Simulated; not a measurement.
Checking a run of the program on a (001) slab of MgF2 (cut from a parent of space group no. 136; 18 atoms in the cell). The aim is a self-consistent single point with DFT, revPBE, plane waves, PAW files made with PBE.

Input:

Input:
```yaml
# MgF2
crystal:
  lattice:
    - [4.569048, 0.000000, 0.000000]
    - [0.000000, 4.569048, 0.000000]
    - [0.000000, 0.000000, 21.619400]
  atoms:
    - { symbol: Mg, position: [0.500000, 0.500000, 0.323783] }
    - { symbol: Mg, position: [0.000000, 0.000000, 0.394271] }
    - { symbol: Mg, position: [0.500000, 0.500000, 0.464759] }
    - { symbol: Mg, position: [0.000000, 0.000000, 0.535246] }
    - { symbol: Mg, position: [0.500000, 0.500000, 0.605734] }
    - { symbol: Mg, position: [0.000000, 0.000000, 0.676217] }
    - { symbol: F, position: [0.697080, 0.697080, 0.394271] }
    - { symbol: F, position: [0.302920, 0.302920, 0.394271] }
    - { symbol: F, position: [0.802920, 0.197080, 0.323783] }
    - { symbol: F, position: [0.197080, 0.802920, 0.323783] }
    - { symbol: F, position: [0.697080, 0.697080, 0.535246] }
    - { symbol: F, position: [0.302920, 0.302920, 0.535246] }
    - { symbol: F, position: [0.802920, 0.197080, 0.464759] }
    - { symbol: F, position: [0.197080, 0.802920, 0.464759] }
    - { symbol: F, position: [0.697080, 0.697080, 0.676217] }
    - { symbol: F, position: [0.302920, 0.302920, 0.676217] }
    - { symbol: F, position: [0.802920, 0.197080, 0.605734] }
    - { symbol: F, position: [0.197080, 0.802920, 0.605734] }
basis:
  ecutwfc: 40
kpoints:
  mp_grid: { grid: [3, 3, 1] }
hamiltonian:
  xc: revpbe
  pseudopotentials: { paw: { folder: ./paw }, kind: paw }
efield:
  axis: 3
  dipole_correction: true
scf:
  occupations: { method: gaussian, width: 0.2 eV }
output:
  forces: true
  eigenvalues: true
```

Output, abridged:

```
WARN basis.ecutwfc = 40 eV is below the records' recommended cutoff, and the density's cutoff is lower with it unless basis.ecutrho_ratio is high enough to …
WARN dft: RAYON_NUM_THREADS=1 ignored (pool sized by the plan → 1); use --threads N
Pseudopotentials: kind: paw
Pseudopotential: Mg, paw, valence charge 10
Pseudopotential: F, paw, valence charge 7
Crystal: 18 atoms, lattice volume = 451.331 Å³
Basis set: ecut = 40 eV, 275 PW (Γ), exchange–correlation on 20×20×90 points (8 copies of the dense FFT grid, shifted against one another)
Bands: 90, of which v1, the nominal top of the filled ones, is band 72 counted from 1 (71 counted from 0)
Symmetry: 4 space group operations
k-points: 4 of 9
PAW frozen core: Mg, regenerated for the run's functional, and the local potential with it
PAW frozen core: F, regenerated for the run's functional, and the local potential with it
Initial density: superposition of atomic densities (neutral atoms: chi_scale 0, normalization atom)
Initial wavefunctions: pseudopotential atomic-orbital guess
Eigensolver: davidson
Functional: x = revpbe(κ = 1.245, μ = 0.2195149727645171), c = pbe(β = 0.06672455060314922)
SCF iter   1: F=—  HF=-17617.744221 eV  |F-HF|=—  |Δ(HF+E_count)|=         —  Δρ=1.16e0  dr2=1.30e4  ethr=3.10e-3  p=0.000 e·Å  D=3.53e-7 V/Å  ΔV_dip=-0.00 eV  dr2_dipole=5.72e-7  V_vac-E_F(+/−)=-6.37/-6.35 eV  ⟨swp⟩=1.0  Hψ=1022  notcnv=0
all-band conjugate gradients solve this SCF's bands
efield: sawtooth ramp at fractional position 0.9500 (placed from the atoms, in the widest stretch of the axis that holds none …
   [... lines left out ...]
WARN: efield: at this solve's end the planar-averaged density reaches 3.93e-3 e/Å³ inside the ramp window [0.9037, 0.0963] (bound 1e-5 e/Å³) …
SCF 1 converged in 16 iterations: F = -13408.557349 eV  dr2 = 1.49e-8
Free energy (F): -13408.557349 eV
Internal energy: -13408.446938 eV  (E = F + TS)
E sigma→0 (E₀):  -13408.502144 eV
Entropy (-TS):   -0.110411 eV (-6.134 meV/atom)
Fermi energy:    4.332859 eV
Dipole field:    D = -0.000036 V/Å  (p = -0.000089 e·Å, saw-weighted, corrected)
Work function:   Φ+ = withheld (plateau slope 1.9e0 eV/Å)   Φ− = withheld (plateau slope 1.2e0 eV/Å)
Levels:          The Fermi level and band energies are counted from a zero that moves with the ramp; work functions are not
Vacuum region:   at the solve's end the planar-averaged density reaches 3.93e-3 e/Å³ inside the ramp window [0.9037, 0.0963] (bound 1e-5 e/Å³)
--- Forces (eV/Å), atoms counted from 1 ---
   [... lines left out ...]
  atom  13  F     -9.62281183     9.62281183     0.86435126
  atom  14  F      9.62281183    -9.62281183     0.86435126
  atom  15  F    -11.01853564   -11.01853564    16.18371189
  atom  16  F     11.01853564    11.01853564    16.18371189
  atom  17  F    -10.06343743    10.06343743    -6.22638355
  atom  18  F     10.06343743   -10.06343743    -6.22638355
```

Task: Is anything amiss in this input, and did it matter?

Result: The run is not sound. The fault is this: a cutoff meant in Ry typed as a bare number, read as eV. A bare number is read in the key's own unit, and eV, Ry (13.6 eV) and Ha (27.2 eV) lie far apart, so the setting ends up far from the one that was meant. To fix it, convert the value to the unit that the key expects. The run converged in 16 iterations without an error; against the sound input the free energy goes up by 438 eV/atom, the largest force goes from 1.499 to 47.99 eV/Å and no clean gap remains on the mesh (levels overlap or are partly filled), against 5.08 eV before.

The sound input it was made from differs as follows (other fixes are possible):
```diff
-basis:
-  ecutwfc: 40
```

With that input, the run converged in 9 iterations: free energy E − TS (on the zero of these files) -21299.7930 eV; top of the valence band (on the code's own zero) -2.53 eV; gap on the k-point mesh 5.08 eV; largest force (vector length) 1.499 eV/Å (DFT, revPBE, plane waves, PAW files made with PBE).

On the sound input: the starting cell comes from a database of computed structures (which also holds hypothetical and non-ambient phases and stackings), without a prior relaxation at this level. The slab is cut from that crystal, and its faces are unrelaxed. Its lattice was rescaled in the plane by a random factor within 2.5 % of one. Spin polarisation is off, though cut faces can carry moments; a gap of a slab can lie between surface states. Forces in this geometry exceed 1 eV/Å.
